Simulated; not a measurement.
The starting structures come from a database of crystals and need not be the phases stable at ambient conditions.

# Evanescent states of KAs$_{4}$ClO$_{6}$ (P6/mmm, not sure to be the ambient phase, 12 atoms a cell, 17.8 Å³ an atom, -2 GPa at this level) along the normal of (111)

Computed with r2SCAN (plane waves, PAW).

The gap is the functional's own. No spin-orbit coupling. Mid-gap values are interpolated on the energy grid.

Energies count from the valence-band top; κ is the least over a 4×4 mesh across the current.

| E (eV) | κ (1/Å) | where |
|---|---|---|
| 0.10 | 0.180 | off Γ |
| 0.28 | 0.257 | off Γ |
| 0.47 | 0.304 | off Γ |
| 0.67 | 0.338 | off Γ |
| 0.85 | 0.342 | Γ |
| 1.04 | ? | Γ |
| 1.24 | ? | Γ |
| 1.43 | ? | Γ |
| 1.61 | ? | Γ |
| 1.80 | ? | Γ |
| 2.00 | ? | Γ |
| 2.19 | ? | Γ |
| 2.38 | ? | Γ |
| 2.56 | ? | Γ |
| 2.75 | ? | Γ |
| 2.94 | 0.251 | Γ |
| 3.13 | 0.229 | Γ |
| 3.33 | 0.203 | Γ |
| 3.52 | 0.171 | Γ |
| 3.71 | 0.126 | Γ |

Problem. Some entries are withheld; supply them.

Solution. 
- 1.04, κ (1/Å): 0.341
- 1.24, κ (1/Å): 0.339
- 1.43, κ (1/Å): 0.336
- 1.61, κ (1/Å): 0.331
- 1.80, κ (1/Å): 0.325
- 2.00, κ (1/Å): 0.317
- 2.19, κ (1/Å): 0.308
- 2.38, κ (1/Å): 0.297
- 2.56, κ (1/Å): 0.284
- 2.75, κ (1/Å): 0.269
